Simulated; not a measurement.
Starting structure for the (111) surface of silicon, B on one of 1 atoms under the surface, no caps (bottom of the slab: built like the top, H on every dangling bond, free).

```
CELL_PARAMETERS angstrom
      3.86787     0.00000     0.00000
     -1.93394     3.34968     0.00000
      0.00000     0.00000    28.00000
ATOMIC_POSITIONS crystal
  Si 0.00000 0.00000 0.34315
  Si 0.33333 0.66667 0.37134
  Si 0.33333 0.66667 0.45594
  Si 0.66667 0.33333 0.48413
  Si 0.66667 0.33333 0.56873
  Si 0.00000 0.00000 0.59692
  B  0.00000 0.00000 0.68151
  Si 0.33333 0.66667 0.70971
  H  0.00000 0.00000 0.29029
```

These are PBE (plane waves to 420 eV, PAW) values and carry that method's errors.

Model: 9-atom slab, 11.7 Å thick at the start with caps and adatoms (thin: gaps and levels are the slab's own), 9x9x1 mesh, Fermi-Dirac 0.025 eV, dipole correction, 2 atoms held, the rest relaxed; held to the start's symmetry, so lower structures may exist; no spin (no spin-polarised run to compare, though such a face may carry moments), no spin-orbit, no U. Held atoms (counted from 1): 4, 5.

### Question
Which atoms move most when this structure relaxes, how far, and what energy is gained?

### Answer
the energy falls by 1.52 eV. In PBE it is, or lies within 0.01 eV a 1x1 cell of, the lowest of the 2 structures of its composition computed so far; subsurface sites and larger cells were not tried. Moves over a fifth of the largest (Å, atoms counted from 1):

```
atom    Δx    Δy     Δz
----  ----  ----  -----
Si8   0.00  0.00  -0.83
B7    0.00  0.00  -0.20
```

Path of the relaxation:

```
step  E − E_final (eV)  largest force component (eV/Å)
----  ----------------  ------------------------------
1                1.516                           3.348
2                0.758                           2.554
3                0.327                           1.291
4                0.114                           0.810
5                0.011                           0.346
6                0.000                           0.085
8                0.000                           0.002
```
